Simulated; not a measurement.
A periodic model of amorphous Hf$_{18}$O$_{41}$Nb$_{2}$:

```
CELL_PARAMETERS angstrom
      9.17988    -0.28604     0.05763
     -0.28604     9.21723    -0.15441
      0.05763    -0.15441     9.08543
ATOMIC_POSITIONS crystal
  Hf 0.15537 0.90929 0.74747
  Hf 0.71801 0.42024 0.10082
  Hf 0.42325 0.58874 0.19716
  Hf 0.71903 0.81388 0.30763
  Hf 0.35643 0.99942 0.12939
  Hf 0.78981 0.25250 0.68947
  Hf 0.00710 0.90082 0.12010
  Hf 0.18164 0.62667 0.94307
  Hf 0.02047 0.57669 0.26846
  Hf 0.63953 0.50301 0.47127
  Hf 0.74129 0.08145 0.99136
  Hf 0.36996 0.28670 0.81621
  Hf 0.51764 0.98191 0.73533
  Hf 0.18308 0.15965 0.45649
  Hf 0.10603 0.44782 0.61582
  Hf 0.10228 0.26025 0.12910
  Hf 0.59114 0.12242 0.36693
  Hf 0.32272 0.80097 0.46547
  O  0.76111 0.70729 0.53551
  O  0.54639 0.20918 0.72077
  O  0.16012 0.94232 0.52162
  O  0.09180 0.32624 0.35255
  O  0.37038 0.13986 0.31983
  O  0.29670 0.07893 0.75980
  O  0.79843 0.53168 0.31021
  O  0.77310 0.29468 0.90973
  O  0.52284 0.42482 0.29022
  O  0.19169 0.88345 0.97458
  O  0.94707 0.78786 0.30613
  O  0.28730 0.20461 0.02394
  O  0.00560 0.22878 0.61996
  O  0.78993 0.89719 0.10160
  O  0.68642 0.29252 0.49355
  O  0.74140 0.04875 0.76409
  O  0.62575 0.63690 0.11393
  O  0.93509 0.87273 0.78254
  O  0.07142 0.65721 0.74485
  O  0.54172 0.93710 0.22887
  O  0.33304 0.79406 0.69924
  O  0.94322 0.40645 0.11661
  O  0.68302 0.21060 0.17240
  O  0.16653 0.60414 0.45610
  O  0.51003 0.41733 0.96797
  O  0.21447 0.49883 0.13398
  O  0.01355 0.67744 0.06703
  O  0.12575 0.05864 0.23862
  O  0.51054 0.02049 0.96217
  O  0.63441 0.78831 0.78330
  O  0.87721 0.47798 0.63705
  O  0.77133 0.58327 0.88675
  O  0.47536 0.97113 0.51682
  O  0.39414 0.68252 0.98033
  O  0.28549 0.31808 0.58629
  O  0.19951 0.43576 0.82636
  O  0.96845 0.10584 0.01849
  O  0.53438 0.51439 0.68673
  O  0.28608 0.79097 0.24211
  O  0.75622 0.99996 0.41202
  O  0.50918 0.68388 0.39606
  Nb 0.56244 0.61362 0.87195
  Nb 0.84768 0.69325 0.72149
```

Methods: PBE, scalar-relativistic without spin-orbit coupling; r2SCAN, scalar-relativistic without spin-orbit coupling; HSE06, scalar-relativistic without spin-orbit coupling. Neutral PBE cell, which sets geometry, pressure and energy: sampling: a 2×2×2 Γ-centred mesh; Fermi-Dirac width 0.02 eV; no spin polarisation. Exact exchange is cut at the faces of this 9 Å cell, which leaves hybrid gaps a finite-size error.

A CHGNet melt-quench gave the starting glass, which DFT then relaxed. O atoms were pushed apart under 1.9 Å during the dynamics, to hinder bonds among them. The hot cell started wider than the set density and was brought back towards it in steps. It is the lowest in DFT energy of 2 quenches. It is a model cell: composition and starting density were chosen by hand, and all elements were melted together. No dispersion term was used. Its density started from a set value of 8.49 and ended at 8.77 g/cm³. Cooling (nominally 300 K/ps over its main leg) ran many orders faster than in experiment, which tends to leave more defects and strain. Values belong to this one cell and scatter from quench to quench. Volume and shape were free in the relaxation.

Give the pressure, the energy against reference phases and the spacing of the highest filled and lowest empty levels.


Pressure on a 2×2×2 Γ-centred mesh: 0.05 GPa
Largest force and stress component on that mesh (the relaxation ran on the zone centre alone): 0.13 eV/Å and 0.1 GPa
Energy relative to HfO2 (P2_1/c) + Nb2O5 (C2/m) (lowest mix at this level among the phases computed, not always the ambient ones): 18.5 kJ/mol of atoms
Gap between localised states on a 2×2×2 Γ-centred mesh (PBE): 2.86 eV
Gap between localised states at the zone centre (PBE): 2.86 eV
Gap between localised states at the zone centre (r2SCAN): 3.22 eV
Gap between localised states at the zone centre (HSE06): 4.29 eV
Distance between the nearest levels spread over more than a fifth of the atoms or a third of the atoms of their main element (six at least) (PBE, zone centre): 4.13 eV

At PBE and the zone centre, how localised are the states just below and above the Fermi level (participation number: the atoms over which a state spreads)?

The highest filled state is spread over 7.2 atoms' worth, largest on O38, with weights by element (charge in smoothed Voronoi cells) O 0.95, Hf 0.05, Nb 0.01. The lowest empty state is spread over 4.6 atoms' worth, largest on Nb60, with weights by element (charge in smoothed Voronoi cells) Nb 0.59, O 0.35, Hf 0.07.

At PBE the levels at both edges of the gap are localised (band-tail or defect states), and the nearest spread-out levels lie 4.1 eV apart at the zone centre.

Bonds are counted up to Hf-Hf 3.34 Å, Hf-O 2.84 Å, Hf-Nb 3.23 Å, O-O 1.58 Å, O-Nb 2.53 Å, Nb-Nb 3.12 Å. Two cations that share two anions don't count as bonded, nor two that share one unless they lie closer than Hf-Hf 3.25 Å, Hf-Nb 3.15 Å, Nb-Nb 3.04 Å.

Added carriers, by PBE, scalar-relativistic without spin-orbit coupling run with an electronic-structure code on the zone centre alone. Charged cells keep the cell fixed and stand in a uniform background, with no image correction, at a width of 0.01 eV; where the count is odd the moment is locked at 1 μB, unless the neutral cell bore moments. Each starts from the undistorted neutral geometry alone. PBE's self-interaction favours spread-out carriers, so it can miss traps that a hybrid finds.

What happens at PBE when the cell takes an extra electron and the atoms relax?

Relaxation lowers the charged cell by 0.56 eV. The largest moves are O36 0.26 Å, O50 0.16 Å, Nb60 0.13 Å, Nb61 0.12 Å. The level that holds the added charge spreads over 6.0 atoms' worth, most on Nb61 (weight 0.30): a partly localised carrier. Bonds formed: Hf7-O36. Made neutral again at that geometry, the cell lies +0.71 eV from the neutral start.

What happens at PBE when the cell takes a hole and the atoms relax?

Relaxation lowers the charged cell by 0.26 eV. The largest moves are O36 0.14 Å, Hf6 0.13 Å, Hf13 0.13 Å, O20 0.13 Å. The level that was emptied spreads over 3.9 atoms' worth, most on O34 (weight 0.38): a localised (trapped) carrier, which neighbours of that atom can share. No bond crosses its cut-off with a change of over 0.15 Å (metal-metal contacts aside). Made neutral again at that geometry, the cell lies +0.74 eV from the neutral start.
